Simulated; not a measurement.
O on the 1x1 (100) surface of Ti3AlC (cut with top plane Al + Ti), one in a 1x1 cell, started at the site 'top Al'

Host crystal: Ti3AlC, a metal or without a clear band gap (PBE).

Calculation: PBE (plane waves to 420 eV, PAW).

Slab: 13 atoms, 8.3 Å thick at the start under the adsorbate (thin: gaps and levels are the slab's own); k 8x8x1, smearing 0.1 eV, dipole-corrected; 5 atoms held, the rest relaxed; held to the start's symmetry, so lower structures may exist; spin-polarised, no spin-orbit, no U, no dispersion correction. The starting moment vanished. At the end it is bonded to Al. In PBE this state lies 2.28 eV over the lowest of the starts that converged ('hollow Al-Al-Ti-Ti over Ti at depth 2.1 Å').

```yaml
adsorption energy against ½ O2(g): -43.4 kcal/mol
work_function_of_the_top_face: 7.08 eV
change_of_the_work_function: 3.40 eV
change_of_the_step_from_the_bottom_to_the_top_vacuum_level_against_the_clean_slab: 3.40 eV
energy_released_by_relaxation: 0.68 eV
height of the binding atom over the mean of the host atoms within 0.3 Å of the top one: 1.544 Å
magnetic_moment_of_the_cell: 0.00 μB
nearest_host_atoms_of_the_binding_atom: Al at 1.68 Å, Ti at 3.27 Å, Ti at 4.12 Å
largest_move_of_a_host_atom: 0.10 Å
caution: the clean host was not checked against rearrangement in a larger or rattled cell
cost: roughly 12 core-minutes
```

A negative adsorption energy means that the adsorbate is more stable on the surface than in its reference.
